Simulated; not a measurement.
The reference is LiOsO₃ (space group R3c, No. 161; a cell from a computed database, its experimental status unchecked).

```
LiOsO3
1.0
    2.51482     1.45193     4.40634
   -2.51482     1.45193     4.40634
    0.00000    -2.90386     4.40634
Li Os O
2 2 6
Direct
  0.71501   0.71501   0.71501
  0.21501   0.21501   0.21501
  0.50002   0.50002   0.50002
  0.00002   0.00002   0.00002
  0.38073   0.12075   0.75566
  0.75566   0.38073   0.12075
  0.12075   0.75566   0.38073
  0.25566   0.62075   0.88073
  0.88073   0.25566   0.62075
  0.62075   0.88073   0.25566
```

Cartesian axes are those of the cell as printed.

All numbers come from plane-wave PAW DFT at the PBEsol level (unnamed code 420 eV), no SOC.

Base values:

Band gap: zero
Pressure: 0.0 GPa
Shortest interatomic distance: 1.926 Å

One thing is altered: the cell is stretched by 3.35 % along x with no lateral relaxation; the atoms relax in the strained cell.

Problem. What does the calculation give for the largest internal atomic displacement, energy relative to the base, band gap, pressure and shortest interatomic distance after the change?

Solution. The largest internal atomic displacement amounts to 0.069 Å; the energy increases by 9.5 meV/atom; the band gap remains zero; the pressure (mean of the normal stresses, compression positive) goes from zero to -5.2 GPa; the shortest interatomic distance goes up by 0.005 Å to 1.931 Å.

Without a gap, meshes like the base's 11×11×11 leave anisotropic stresses uncertain by several tenths of a GPa, and small strain energies with them. Spin-orbit coupling, missing from the scalar runs, can matter with Os. Stability against distortions was not tested. Seeded moments were not kept for the base. No Hubbard U is applied, and correlation can decide whether such a compound is a metal. All final runs are without spin polarisation.
